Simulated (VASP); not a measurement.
# Mg2Ge: transverse stress against strain

Mg2Ge (antifluorite, Fm-3m, 21.395 Å³/atom and stress up to 0.05 GPa in the relaxed cell, cube axes along x, y and z) under a strain ε along a cube axis (axis z), the other axes held. PBEsol in VASP (plane waves, PAW), 480 eV, 8×8×8 Γ-centred mesh, Gaussian smearing 0.05 eV; ions are relaxed, or left where forces stay under 0.02 eV/Å, within the symmetry of each cell. Stress is positive for a compressed cell.

Here s stands for strain and y for stress xx.

```csv
strain (%),stress xx (GPa)
-1.50,0.43
-1.00,0.30
-0.50,0.17
0.00,0.05
0.50,-0.07
1.00,-0.18
1.50,-0.29
3.00,?
```

**Question.** Using a straight line, estimate the missing y at s = 3.00 from the other rows, showing the fit.

**Answer.** Means: s 0, y 0.059. About the means, the sum of products is -1.6800 and the sum of squares of s is 7.0000; the slope is their ratio. Least squares gives y = 0.059 - 0.2400·s. Residuals (row less fit): 0.011, 0.001, -0.009, -0.009, -0.009, 0.001, 0.011; standard error 0.010 (degrees of freedom: 5). The slope gives the elastic constant C12 = 24.0 ± 0.4 GPa (± standard error of the fit, which holds the terms cut off). At the withheld row, y = 0.059 - 0.2400 × 3.0 = -0.661 GPa. The calculation gives -0.57 GPa, 0.091 GPa above the prediction (9.1 % of the range of y in the table). The row lies outside the fitted rows, so this is an extrapolation. From the scatter of the fitted rows alone, a prediction at this place has a standard error of 0.015 GPa, so the miss is 6.1 times that.

A polynomial of degree 2 through the 12 other runs of the series gives -0.57 there, so most of the miss is curvature that the fit leaves out. This level leaves no gap over 0.05 eV at strain -1.50, -1.00, -0.50, 1.50, 3.00 %. Rows are the converged runs of the series near zero and its far end, less any whose ions stayed unrelaxed beside relaxed ones; series whose fitted rows scatter by over a few per cent of the range, as at a crossing or softening among them, aren't shown in this form. Most that stay on the fit to the last digits aren't either.
